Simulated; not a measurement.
Band gap of cubic perovskite SrHfO₃ (cubic high-temperature phase) at several levels of theory

No measured value is used here.

| level (code) | value (eV) |
|---|---|
| LDA | 3.64 |
| PBEsol+SOC | 3.63 (indirect) |
| B3LYP (VWN-RPA form) | 5.72 |
| dielectric-dependent PBEsol hybrid | ___ |
| HSE06+SOC | 5.29 (indirect) |
| PBE0 | ___ |

### Question
Complete the blanks.

### Answer

- dielectric-dependent PBEsol hybrid, value (eV): 5.77
- PBE0, value (eV): 6.12

Computed values are for a static lattice. Levels without +SOC have no spin–orbit coupling; where heavier elements are present it shifts gaps, mostly down, and can invert bands.  Values are at the measured cell. Cutoffs and k meshes differ between the levels. The program's density-functional and Hartree–Fock values are scalar-relativistic unless marked +SOC, with PAW data made under PBE.
